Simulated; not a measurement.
Starting structure for the (21-32) surface of hexagonal (lonsdaleite) Si in its 1x1 cell, outermost plane spacing 0.10 Å in the ideal cut.

```yaml
crystal:
  lattice:
    - [7.43946, 0.00000, 0.00000]
    - [3.45151, 9.37736, 0.00000]
    - [0.00000, 0.00000, 27.00000]
  atoms:
    - { symbol: Si, position: [0.19158, 0.77663, 0.30288] }
    - { symbol: Si, position: [0.49972, 0.59989, 0.30642] }
    - { symbol: Si, position: [0.42201, 0.06881, 0.31735] }
    - { symbol: Si, position: [0.96059, 0.68424, 0.33536] }
    - { symbol: Si, position: [0.88288, 0.15315, 0.34629] }
    - { symbol: Si, position: [0.19102, 0.97641, 0.34983] }
    - { symbol: Si, position: [0.11331, 0.44533, 0.36076] }
    - { symbol: Si, position: [0.65189, 0.06076, 0.37877] }
    - { symbol: Si, position: [0.57418, 0.52967, 0.38970] }
    - { symbol: Si, position: [0.88232, 0.35293, 0.39324] }
    - { symbol: Si, position: [0.80462, 0.82185, 0.40417] }
    - { symbol: Si, position: [0.34319, 0.43728, 0.42219] }
    - { symbol: Si, position: [0.26548, 0.90619, 0.43311] }
    - { symbol: Si, position: [0.57363, 0.72945, 0.43666] }
    - { symbol: Si, position: [0.49592, 0.19837, 0.44758] }
    - { symbol: Si, position: [0.03449, 0.81380, 0.46560] }
    - { symbol: Si, position: [0.95678, 0.28271, 0.47652] }
    - { symbol: Si, position: [0.26493, 0.10597, 0.48007] }
    - { symbol: Si, position: [0.18722, 0.57489, 0.49099] }
    - { symbol: Si, position: [0.72579, 0.19032, 0.50901] }
    - { symbol: Si, position: [0.64809, 0.65923, 0.51993] }
    - { symbol: Si, position: [0.95623, 0.48249, 0.52348] }
    - { symbol: Si, position: [0.87852, 0.95141, 0.53440] }
    - { symbol: Si, position: [0.41710, 0.56684, 0.55242] }
    - { symbol: Si, position: [0.33939, 0.03575, 0.56334] }
    - { symbol: Si, position: [0.64753, 0.85901, 0.56689] }
    - { symbol: Si, position: [0.56982, 0.32793, 0.57781] }
    - { symbol: Si, position: [0.10840, 0.94336, 0.59583] }
    - { symbol: Si, position: [0.03069, 0.41228, 0.60676] }
    - { symbol: Si, position: [0.33883, 0.23553, 0.61030] }
    - { symbol: Si, position: [0.26112, 0.70445, 0.62123] }
    - { symbol: Si, position: [0.79970, 0.31988, 0.63924] }
    - { symbol: Si, position: [0.72199, 0.78880, 0.65017] }
    - { symbol: Si, position: [0.03013, 0.61205, 0.65371] }
    - { symbol: Si, position: [0.95242, 0.08097, 0.66464] }
    - { symbol: Si, position: [0.49100, 0.69640, 0.68265] }
    - { symbol: Si, position: [0.41329, 0.16532, 0.69358] }
    - { symbol: Si, position: [0.72143, 0.98857, 0.69712] }
```

These are PBE (plane waves to 420 eV, PAW) values and carry that method's errors.

Model: 38-atom slab, 10.6 Å thick at the start, 4x3x1 mesh, Fermi-Dirac 0.025 eV, dipole correction, all atoms relaxed; held to the start's symmetry, so lower structures may exist; no spin (no spin-polarised run to compare, though such a face may carry moments), no spin-orbit, no U.

Q: Which atoms move most when this structure relaxes, how far, and what energy is gained?

A: the energy falls by 3.06 eV; 2 Si–Si bonds formed; like top atoms buckled by 0.6 Å. Moves over a fifth of the largest (Å, atoms counted from 1):

| atom | Δx | Δy | Δz |
|---|---|---|---|
| Si3 | -0.21 | 0.86 | 0.01 |
| Si36 | 0.21 | -0.86 | -0.01 |
| Si1 | 0.26 | -0.18 | 0.67 |
| Si38 | -0.26 | 0.18 | -0.67 |
| Si5 | -0.07 | -0.12 | 0.58 |
| Si34 | 0.07 | 0.12 | -0.58 |
| Si2 | 0.44 | 0.17 | -0.05 |
| Si37 | -0.44 | -0.17 | 0.05 |
| Si7 | 0.09 | -0.42 | -0.03 |
| Si32 | -0.09 | 0.42 | 0.03 |
| Si4 | 0.13 | -0.26 | -0.01 |
| Si35 | -0.13 | 0.26 | 0.01 |
| Si6 | 0.10 | 0.22 | 0.01 |
| Si33 | -0.10 | -0.22 | -0.01 |
| Si8 | -0.21 | 0.01 | -0.09 |
| Si31 | 0.21 | -0.01 | 0.09 |

Path of the relaxation:

| step | E − E_final (eV) | largest force component (eV/Å) |
|---|---|---|
| 1 | 3.064 | 0.947 |
| 2 | 2.266 | 0.890 |
| 3 | 1.525 | 0.651 |
| 4 | 0.935 | 0.728 |
| 6 | 0.071 | 0.256 |
| 7 | 0.013 | 0.066 |
| 8 | 0.002 | 0.045 |
| 9 | 0.000 | 0.018 |
